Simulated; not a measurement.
Consider the energy of the reaction as written. Reaction: 6 C (graphite) + Li (bcc) → cell A. The sign is products less reactants.

Cell A: a layer of C (graphite, P6₃/mmc), 7 atoms, hexagonal cell of 4.27 Å (15.8 Å²), symmetry P6mm within 0.02 Å, 1.8 Å thick under 16 Å of vacuum, in-plane vectors held at the crystal's; planes from bottom to top: C6 | Li; added, foreign or displaced atoms, above the top plane: Li bound to 6 C at 2.33 Å; spin state with PBE: no moments, k-point mesh 8×8×1.
```
LiC6
1.0
    4.26949     0.00000     0.00000
   -2.13474     3.69749     0.00000
    0.00000     0.00000    17.55921
C Li
6 1
Cartesian
  0.71155   1.23244   7.96007
 -0.71164   3.69749   7.96007
  2.84638   0.00000   7.96007
  1.42319   2.46504   7.96007
 -1.42319   2.46504   7.96007
 -0.71155   1.23244   7.96007
  0.00000   0.00000   9.79879
```

Reference: C (graphite, P6₃/mmc), 12 atoms in the cell, the relaxed perfect crystal repeated, atoms not moved again, k-point mesh 8×8×4 on the run's own vectors.

Reference: Li (bcc, Im-3m), 1 atom in the cell, k-point mesh 24×24×24 on the run's own vectors. Conventional cell: a = b = c = 3.3221 Å, α = β = γ = 90.00°.

Plane-wave PAW calculations with the program, its default PAW set, cutoff 420 eV, 500 eV for r2SCAN. The structures are at rest with PBE+D3(BJ), within the held lattices; other levels are single points on them. Neutral cells; Fermi-Dirac smearing of at most 0.10 eV in the solids, energies taken to zero width. The lattices are those relaxed with PBE+D3(BJ), so at other levels the solids can be strained, which adds to the spread. A dispersion term (D3(BJ), or D4 for r2SCAN) was computed beside these levels and is taken off wherever the name lacks it. Nuclei at rest; no vibrational terms. The structures are the rest points that the relaxations reached, not proven lowest. Values are for these cell sizes. Cell A has symmetry P6mm within 0.02 Å and got no random move, so less symmetric positions, which may lie lower, weren't tried.

Predict the value from PBE+D3(BJ).

1.06 eV, for 6 C (graphite) + Li (bcc) → cell A.

What do the other levels give, and how wide is the spread?


```tsv
Level	value (eV)	less PBE+D3(BJ)
PBE	0.53	-0.53
r2SCAN	0.61	-0.45
r2SCAN+D4	0.86	-0.20
```

The levels shown span 0.53 eV, from PBE (0.53) to PBE+D3(BJ) (1.06).
